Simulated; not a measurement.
Output of an unnamed-code run (abridged):

```
WARN dft: RAYON_NUM_THREADS=1 ignored (pool sized by the plan → 1); use --threads N
Pseudopotentials: kind: paw
Pseudopotential: Ni, paw, valence charge 18
Crystal: 1 atoms, lattice volume = 10.806 Å³
Basis set: ecut = 420.4159175005146 eV, 181 PW (Γ), exchange–correlation on 36×36×36 points (8 copies of the dense FFT grid, shifted against one another)
Bands: 14, of which v1, the nominal top of the filled ones, is band 9 counted from 1 (8 counted from 0)
Symmetry: 48 space group operations
Space group: Fm-3m (ITA 225), of the structure as read, at distance tolerance 2.2e-5 Å
Magnetic group: BNS 225.116 (UNI 1618), of the structure as read, at distance tolerance 2.2e-5 Å
k-points: 145 of 4096
Initial density: superposition of atomic densities (chi_scale 0.1, normalization cell)
Starting moments: Σ|m| = 1 μB on 1 of 1 site
Initial wavefunctions: pseudopotential atomic-orbital guess
Eigensolver: davidson
Functional: x = pbe(κ = 0.804, μ = 0.2195149727645171), c = pbe(β = 0.06672455060314922)
SCF iter   1: F=—  HF=-5839.012460 eV  |F-HF|=—  |Δ(HF+E_count)|=         —  Δρ=6.26e-2 (↑4.31e-2 ↓6.26e-2)  dr2=7.15e-1  dr2_m=1.48e-2  M=0.873 μB ∫|m|=0.935 μB  β_m=0.30  ethr=3.10e-3  ⟨swp⟩=5.3  Hψ=21423  notcnv=0
Mixer restart at iter 1: flushing history
all-band conjugate gradients solve this SCF's bands
preconditioner: auto → none
SCF iter   2: F=—  HF=-5838.860897 eV  |F-HF|=—  |Δ(HF+E_count)|=   1.52e-1  Δρ=4.44e-2 (↑3.46e-2 ↓4.44e-2)  dr2=2.96e-1  dr2_m=9.94e-3  M=0.797 μB ∫|m|=0.858 μB  β_m=0.24  ethr=3.10e-3  ⟨swp⟩=2.7  Hψ=8638  notcnv=0  defer=147
SCF iter   3: F=—  HF=-5839.027790 eV  |F-HF|=—  |Δ(HF+E_count)|=   1.67e-1  Δρ=1.94e-2 (↑1.22e-2 ↓1.94e-2)  dr2=2.82e-2  dr2_m=6.72e-3  M=0.800 μB ∫|m|=0.867 μB  β_m=0.52  ethr=1.64e-3  ⟨swp⟩=2.5  Hψ=6903  notcnv=0  defer=148
SCF iter   4: F=—  HF=-5839.569109 eV  |F-HF|=—  |Δ(HF+E_count)|=   5.41e-1  Δρ=3.53e-2 (↑7.35e-3 ↓3.53e-2)  dr2=7.49e-2  dr2_m=3.32e-2  M=0.676 μB ∫|m|=0.760 μB  β_m=0.62  ethr=1.57e-4  ⟨swp⟩=2.3  Hψ=7525  notcnv=0  defer=152
SCF iter   5: F=—  HF=-5839.667234 eV  |F-HF|=—  |Δ(HF+E_count)|=   9.81e-2  Δρ=3.09e-2 (↑6.10e-3 ↓3.09e-2)  dr2=6.84e-2  dr2_m=2.16e-2  M=0.629 μB ∫|m|=0.717 μB  β_m=0.25  ethr=1.57e-4  ⟨swp⟩=2.1  Hψ=6504  notcnv=0  defer=156
SCF iter   6: F=—  HF=-5839.607025 eV  |F-HF|=—  |Δ(HF+E_count)|=   6.02e-2  Δρ=5.07e-3 (↑2.61e-3 ↓5.07e-3)  dr2=4.78e-4  dr2_m=8.00e-4  M=0.665 μB ∫|m|=0.747 μB  β_m=0.72  ethr=1.57e-4  ⟨swp⟩=2.0  Hψ=5627  notcnv=0  defer=127
SCF iter   7: F=—  HF=-5839.724942 eV  |F-HF|=—  |Δ(HF+E_count)|=   1.18e-1  Δρ=8.15e-3 (↑8.15e-3 ↓7.83e-3)  dr2=7.51e-6  dr2_m=6.32e-3  M=0.597 μB ∫|m|=0.686 μB  β_m=0.72  ethr=2.65e-6  ⟨swp⟩=2.7  Hψ=9314  notcnv=0  defer=161
SCF iter   8: F=—  HF=-5839.724417 eV  |F-HF|=—  |Δ(HF+E_count)|=   5.26e-4  Δρ=1.73e-3 (↑1.73e-3 ↓6.76e-4)  dr2=3.55e-4  dr2_m=3.13e-5  M=0.601 μB ∫|m|=0.691 μB  β_m=0.82  ethr=4.17e-8  ⟨swp⟩=2.5  Hψ=8144  notcnv=0  defer=161
SCF iter   9: F=—  HF=-5839.724497 eV  |F-HF|=—  |Δ(HF+E_count)|=   7.99e-5  Δρ=2.38e-4 (↑1.90e-4 ↓2.38e-4)  dr2=1.16e-5  dr2_m=6.39e-8  M=0.600 μB ∫|m|=0.691 μB  β_m=0.91  ethr=4.17e-8  ⟨swp⟩=2.0  Hψ=6799  notcnv=0  defer=161
SCF iter  10: F=—  HF=-5839.724498 eV  |F-HF|=—  |Δ(HF+E_count)|=   1.80e-6  Δρ=6.08e-5 (↑8.96e-6 ↓6.08e-5)  dr2=2.70e-7  dr2_m=8.13e-8  M=0.600 μB ∫|m|=0.691 μB  β_m=0.96  ethr=4.17e-8  ⟨swp⟩=2.1  Hψ=5173  notcnv=0  defer=161
SCF iter  11: F=—  HF=-5839.724498 eV  |F-HF|=—  |Δ(HF+E_count)|=   3.84e-8  Δρ=7.95e-6 (↑2.23e-6 ↓7.95e-6)  dr2=2.34e-9  dr2_m=2.49e-9  M=0.600 μB ∫|m|=0.691 μB  β_m=0.98  ethr=1.50e-9  ⟨swp⟩=2.3  Hψ=5611  notcnv=0  defer=161
SCF iter  12: F=-5839.724498 eV  HF=-5839.724498 eV  |F-HF|=1.73e-11  |Δ(HF+E_count)|=  1.59e-10  Δρ=6.06e-7 (↑9.90e-8 ↓6.06e-7)  dr2=2.49e-11  dr2_m=9.93e-12  M=0.600 μB ∫|m|=0.691 μB  ethr=1.30e-11  ⟨swp⟩=3.9  Hψ=14115  notcnv=0
SCF 1 converged in 12 iterations: F = -5839.724498 eV  dr2 = 2.49e-11
SCF converged after 12 iterations
Magnetization: 0.6004 μB (9.3002 up, 8.6998 down)
Absolute magnetization: 0.6917 μB (∫|ρ↑−ρ↓|, with the PAW one-centre terms)
Spin contamination: 0.0065 ħ² per cell (⟨S²⟩ above its minimum at these occupations)
Per-site moments (μB) at R_I (Å): [(0.6388139493984983, 1.0236388891440185)]
Free energy (F): -5839.724498 eV
Harris-Foulkes:  -5839.724498 eV  (|F-HF|=1.73e-11)
Internal energy: -5839.716370 eV  (E = F + TS)
E sigma→0 (E₀):  -5839.720434 eV
Entropy (-TS):   -0.008128 eV (-8.128 meV/atom)
Fermi energy:    18.351208 eV
--- Per-component energies (eV) ---
  E_band       = -281.645524
  E_kinetic    = 282.280958
  E_local      = -3425.900294  (includes V_loc(G=0)·N_el)
  E_nonlocal   = 635.518796
  E_hartree    = 1430.448640
  E_xc         = -84.870269
  E_vxc        = -109.445209  (∫ρ·V_xc dr)
  E_paw        = -1629.613682  (= ΣΔE_a)
  E_vpaw       = -524.997230  (= ΣTr[D̂ρ^β])
  E_aug_tail   = 0.000556  (compensation charges beyond the density's cutoff)
  E_ewald      = -3047.581075
  E_smearing   = -0.008128  (= −TS)
  E_closure    = -0.000000  (closes the sum)
  Σ components = -5839.724498   (vs F -5839.724498, Δ=0.00e0)
--- Forces (eV/Å), atoms counted from 1 ---
  atom   1  Ni    -0.00000000     0.00000000     0.00000000
  max |Σ_I F_I| component: 1.64e-31 eV/Å
--- Stress (GPa, compression-positive) ---
        1.337638       0.000000       0.000000
       -0.000000       1.337638       0.000000
        0.000000      -0.000000       1.337638
  P = ⅓ Tr σ = 1.3376 GPa (13.376 kbar)
  The stress holds the Pulay correction. Without it, at fixed plane waves, as pw.x and ABINIT print it: P = 1.2784 GPa
--- Band table (eV; the first three rows and the last of 290) ---
  k-point 0 ↑: bands = ["-85.3205", "-45.5752", "-45.5752", "-45.5752", "9.1687", "15.8811", "15.8811", "15.8811", "17.0857", "17.0857", "41.8854", "45.9118", "45.9118", "45.9118"]
  k-point 1 ↑: bands = ["-85.3192", "-45.5839", "-45.5765", "-45.5765", "9.3225", "15.8408", "15.9159", "15.9159", "17.0709", "17.0709", "41.3797", "44.0721", "45.5077", "45.5077"]
  k-point 2 ↑: bands = ["-85.3155", "-45.6083", "-45.5800", "-45.5800", "9.7751", "15.7344", "16.0038", "16.0038", "17.0423", "17.0423", "39.0517", "42.9632", "44.8068", "44.8068"]
  k-point 144 ↓: bands = ["-84.4677", "-44.9404", "-44.9404", "-44.8756", "14.8729", "15.8072", "15.8072", "17.5527", "18.7354", "26.2203", "26.2203", "28.4527", "29.5391", "48.5675"]
```

The structure:

```
CELL_PARAMETERS angstrom
      0.00000     1.75472     1.75472
      1.75472     0.00000     1.75472
      1.75472     1.75472     0.00000
ATOMIC_POSITIONS crystal
  Ni 0.00000 0.00000 0.00000
```
Moments meant for the start (each program seeds them in its own way; μB, in the order of the atoms Ni): 1.0.

### Question
What input produced this log?

### Answer
Other spellings and defaults could give the same log, and not every line can be read from it. The input that was run (DFT, PBE, plane waves, default PAW files):

Unnamed-code input:
```yaml
# Ni
crystal:
  lattice:
    - [0.000000, 1.754720, 1.754720]
    - [1.754720, 0.000000, 1.754720]
    - [1.754720, 1.754720, 0.000000]
  atoms:
    - { symbol: Ni, position: [0.000000, 0.000000, 0.000000], spin: 1.0 }
basis:
  ecutwfc: 30.9 Ry
kpoints:
  mp_grid: { grid: [16, 16, 16] }
hamiltonian:
  xc: pbe
  pseudopotentials: { kind: paw }
magnetization:
  spin_polarized: true
scf:
  occupations: { method: gaussian, width: 0.0073 Ry }
output:
  forces: true
  eigenvalues: true
  stress: true
```

The starting cell has typed, rounded lattice constants, without a prior relaxation at this level. Its lattice was rescaled by up to half a per cent. With one magnetic atom in the cell only a parallel order is possible. The unnamed code's pressure includes its estimate of the finite-basis (Pulay) stress.

The unnamed code is a first-principles code.
